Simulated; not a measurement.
Point defect Sn vacancy + 2 H in rutile SnO2

Level of theory: PBE, PAW (plane waves to 420 eV). Cell: 72 sites, 2×2×3; final energies on a 2×2×2 shifted mesh. Sites at the start: the Sn site; 2 H on the vacancy's neighbours. Energies of charged states are corrected for periodic images (point charge plus alignment at distant sites). Dielectric constants: PBE linear response of the host. Host gap at this level: 0.68 eV. Finite-size and sampling errors can reach tenths of an eV here. Levels are measured in PBE's own, too narrow, gap. Spin–orbit coupling is left out. Each charge was run from one starting moment only. The neutral state was started without spin and no triplet was tried, so a spin-polarised state may lie lower than the formation energies given.

Formation energies E_f are given with the Fermi level at the valence-band maximum. Chemical conditions: O-rich (Δμ(Sn) = -4.88 eV, Δμ(H) = -1.25 eV, bounded by H2O molecule; only phases computed here count, gases as isolated molecules at 0 K); Sn-rich (Δμ(Sn) = -0.25 eV, Δμ(H) = -0.097 eV, bounded by litharge SnO, H2O molecule; only phases computed here count, gases as isolated molecules at 0 K). Reference phases: H: H2 molecule in a box, Sn: beta tin.

```csv
charge,moment (μB),largest move off a lattice site (Å),image correction with alignment (eV),"E_f, O-rich (eV)","E_f, Sn-rich (eV)"
+1†,3.0,0.25,-0.35,–,–
0†,not spin-polarised,0.13,0.00,3.52,5.83
−1†,1.0,0.13,0.56,–,–
−2†,not spin-polarised,0.14,1.37,–,–
```

† Not settled in this cell, so no level is given: charge +1: a large or scattered potential alignment, level within 0.1 eV of a band edge or past it; charge 0: carriers not clearly localised, level within 0.1 eV of a band edge or past it; charge −1: carriers not clearly localised; charge −2: level within 0.1 eV of a band edge or past it.

Starting moments that weren't kept: charge +1 began with 1 μB and ended with 3.0.

Flagged in the runs: a host whose relaxation on this sampling wasn't shown to rest, a strain field that reaches the edge of the cell.
